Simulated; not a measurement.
A working input for a sheet of BP (2 atoms in the cell) (DFT, PBE, plane waves, default PAW files):

Input:
```yaml
crystal:
  lattice:
    - [3.144910, 0.000000, 0.000000]
    - [-1.572455, 2.723572, 0.000000]
    - [0.000000, 0.000000, 14.000000]
  atoms:
    - { symbol: B, position_ang: [1.572457, 0.907856, 7.000000] }
    - { symbol: P, position_ang: [-0.000002, 1.815716, 7.000000] }
kpoints:
  mp_grid: { grid: [8, 8, 1] }
hamiltonian:
  xc: pbe
  pseudopotentials: { kind: paw }
scf:
  occupations: { method: cold, width: 0.1 eV }
output:
  forces: true
  eigenvalues: true
  stress: true
```

The run converged in 7 iterations: free energy E − TS (on the zero of these files) -911.6316 eV; top of the valence band (on the code's own zero) -2.66 eV; gap on the k-point mesh 1.48 eV (the mesh misses the zone corner K, where this sheet's gap is smallest, so the true PBE gap is lower); pressure averaged over the cell with its vacuum 2.12 GPa. Each of these slips is then made, one at a time:

(1) The atoms keep their fractional positions, so their `position_ang` values are scaled up along with the lattice:
```diff
-    - [3.144910, 0.000000, 0.000000]
-    - [-1.572455, 2.723572, 0.000000]
-    - [0.000000, 0.000000, 14.000000]
+    - [5.943019, 0.000000, 0.000000]
+    - [-2.971509, 5.146805, 0.000000]
+    - [0.000000, 0.000000, 26.456166]
```

(2)
```diff
-  mp_grid: { grid: [8, 8, 1] }
+  mp_grid: { grid: [8, 8, 4] }
```

Q: Predict the outcome of each change.

A: 
(1) Cell lengths in the wrong unit (bohr against Å). The run, made without spin polarization, converged in 9 iterations without an error; against the sound input the free energy goes up by 4.62 eV/atom and no clean gap remains on the mesh (levels overlap or are partly filled), against 1.48 eV before.

(2) K-points along the vacuum direction. The run converged in 7 iterations, and against the sound input the free energy stays essentially unchanged (within 1 meV/atom) and the gap on the mesh stays at 1.485 eV.

The starting cell was generated: these elements placed on a structure prototype, without a prior relaxation; it need not be a known phase or ordering of this composition.

Left out of this page: 5 runs of the series outside the window shown, repeating another row's setting, or not comparable.
